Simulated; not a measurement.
SnO2 in the rutile structure (space group P4_2/mnm, No. 136)

```cif
data_O4Sn2
_chemical_formula_sum 'Sn2 O4'
_space_group_name_H-M_alt 'P42/mnm'
_space_group_IT_number 136
_space_group_name_Hall '-P 4n 2n'
_cell_length_a 4.82755
_cell_length_b 4.82755
_cell_length_c 3.23815
_cell_angle_alpha 90.000
_cell_angle_beta 90.000
_cell_angle_gamma 90.000
loop_
_atom_site_label
_atom_site_type_symbol
_atom_site_symmetry_multiplicity
_atom_site_Wyckoff_symbol
_atom_site_fract_x
_atom_site_fract_y
_atom_site_fract_z
_atom_site_occupancy
Sn1 Sn 2 a 0.00000 0.00000 0.00000 1
O1 O 4 f 0.30658 0.30658 0.00000 1
```

Method: PBE (PAW; 420 eV plane waves; spin-orbit coupling left out). k-mesh 7×7×10 (Γ-centred); smearing 0.05 eV (Fermi–Dirac).

```json
{
 "volume_per_atom": "12.58 Å³",
 "density": "6.63 g/cm³",
 "band_gap": "0.68 eV (direct, at Γ)",
 "total_energy": "-2386.328 eV/atom (σ→0; compares only within this code and set-up)"
}
```

Stability against distortions was not tested.
